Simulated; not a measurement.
Electronic density of states of amorphous Ga$_{5}$Sb$_{45}$, density 7.11 g/cm³, on a 2×2×2 Γ-centred mesh with a Gaussian width of 0.1 eV; energies count from the Fermi level. Cell and mesh are small, so fine structure isn't converged. All values below come from PBE-D3(BJ), scalar-relativistic without spin-orbit coupling (plane waves to 420 eV, PAW). Sampling: a 2×2×2 Γ-centred mesh; Fermi-Dirac width 0.05 eV; no spin polarisation. The levels at the Fermi energy are partly filled. A closed spacing in one fast-quenched cell at PBE doesn't show the material to be a metal.

Preparation: random packing, a CHGNet melt and quench, and a DFT relaxation. The hot cell started wider than the set density and was brought back towards it in steps. It is the lowest in DFT energy of 3 quenches. It is a model cell: composition and starting density were chosen by hand, and all elements were melted together. The geometry includes D3(BJ) dispersion. Its density started from a set value of 6.35 and ended at 7.11 g/cm³. That is denser than both crystalline antimony and crystalline GaSb, so the cell is probably packed too tightly for the real glass, and its density of states at the Fermi level may be too high. Cooling (nominally 53 K/ps over its main leg) ran many orders faster than in experiment, which tends to leave more defects and strain. One small periodic cell is one sample of the glass; other quenches scatter about these values. Volume and shape were free in the relaxation. Stress components on the final sampling reach 1.4 GPa. On a 2×2×2 Γ-centred mesh force components of up to 0.44 eV/Å stay, since the relaxation ran on one k-point at (1/4, 1/4, 1/4).

(E - EF (eV), states/(eV atom)): (-12.00, 0.19); (-11.90, 0.13); (-11.80, 0.09); (-11.70, 0.14); (-11.60, 0.25); (-11.50, 0.32); (-11.40, 0.32); (-11.30, 0.38); (-11.20, 0.35); (-11.10, 0.27); (-11.00, 0.29); (-10.90, 0.24); (-10.80, 0.16); (-10.70, 0.22); (-10.60, 0.30); (-10.50, 0.33); (-10.40, 0.37); (-10.30, 0.41); (-10.20, 0.45); (-10.10, 0.48); (-10.00, 0.44); (-9.90, 0.36); (-9.80, 0.43); (-9.70, 0.50); (-9.60, 0.49); (-9.50, 0.39); (-9.40, 0.37); (-9.30, 0.37); (-9.20, 0.41); (-9.10, 0.44); (-9.00, 0.42); (-8.90, 0.35); (-8.80, 0.39); (-8.70, 0.38); (-8.60, 0.41); (-8.50, 0.43); (-8.40, 0.43); (-8.30, 0.38); (-8.20, 0.42); (-8.10, 0.37); (-8.00, 0.31); (-7.90, 0.32); (-7.80, 0.28); (-7.70, 0.26); (-7.60, 0.28); (-7.50, 0.32); (-7.40, 0.24); (-7.30, 0.19); (-7.20, 0.28); (-7.10, 0.30); (-7.00, 0.23); (-6.90, 0.15); (-6.80, 0.07); (-6.70, 0.04); (-6.60, 0.06); (-6.50, 0.15); (-6.40, 0.20); (-6.30, 0.18); (-6.20, 0.15); (-6.10, 0.10); (-6.00, 0.14); (-5.90, 0.13); (-5.80, 0.07); (-5.70, 0.04); (-5.60, 0.09); (-5.50, 0.19); (-5.40, 0.23); (-5.30, 0.21); (-5.20, 0.10); (-5.10, 0.17); (-5.00, 0.32); (-4.90, 0.41); (-4.80, 0.43); (-4.70, 0.43); (-4.60, 0.51); (-4.50, 0.51); (-4.40, 0.48); (-4.30, 0.52); (-4.20, 0.53); (-4.10, 0.50); (-4.00, 0.40); (-3.90, 0.45); (-3.80, 0.55); (-3.70, 0.59); (-3.60, 0.56); (-3.50, 0.56); (-3.40, 0.59); (-3.30, 0.63); (-3.20, 0.62); (-3.10, 0.62); (-3.00, 0.65); (-2.90, 0.58); (-2.80, 0.57); (-2.70, 0.60); (-2.60, 0.62); (-2.50, 0.65); (-2.40, 0.59); (-2.30, 0.57); (-2.20, 0.59); (-2.10, 0.64); (-2.00, 0.61); (-1.90, 0.54); (-1.80, 0.55); (-1.70, 0.58); (-1.60, 0.59); (-1.50, 0.51); (-1.40, 0.48); (-1.30, 0.56); (-1.20, 0.58); (-1.10, 0.56); (-1.00, 0.55); (-0.90, 0.60); (-0.80, 0.59); (-0.70, 0.55); (-0.60, 0.59); (-0.50, 0.60); (-0.40, 0.57); (-0.30, 0.52); (-0.20, 0.55); (-0.10, 0.56); (0.00, 0.57); (0.10, 0.52); (0.20, 0.55); (0.30, 0.59); (0.40, 0.54); (0.50, 0.53); (0.60, 0.54); (0.70, 0.52); (0.80, 0.52); (0.90, 0.54); (1.00, 0.54); (1.10, 0.50); (1.20, 0.53); (1.30, 0.57); (1.40, 0.58); (1.50, 0.60); (1.60, 0.57); (1.70, 0.57); (1.80, 0.59); (1.90, 0.58); (2.00, 0.55); (2.10, 0.61); (2.20, 0.63); (2.30, 0.63); (2.40, 0.65); (2.50, 0.70); (2.60, 0.59); (2.70, 0.55); (2.80, 0.68); (2.90, 0.68); (3.00, 0.64); (3.10, 0.66); (3.20, 0.66); (3.30, 0.64); (3.40, 0.61); (3.50, 0.64)
